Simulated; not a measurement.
Al_Co in CoAl (Pm-3m) (start: the Co site; 54-site cell, 4×4×4 shifted sampling), Al-rich (Δμ(Al) = -0.26 eV, Δμ(Co) = -0.92 eV, bounded by Al5Co2 (P6_3/mmc); only phases computed here count, gases as isolated molecules at 0 K). Method: PBE, PAW (plane waves to 420 eV). In charge state 0 (not spin-polarised) the formation energy is 1.23 eV. The crystal has 4.31 × 10^22 Co sites per cm³.

Task: Estimate the equilibrium concentration at 1100 K in the dilute limit, leaving out vibrational entropy and degeneracy.

Result: kT = 0.0948 eV; c = N exp(−E_f / kT) = 4.31 × 10^22 × exp(−13.0) ≈ 10 × 10^16 cm^-3. An error of 0.2 eV in E_f moves this by a factor of 8.
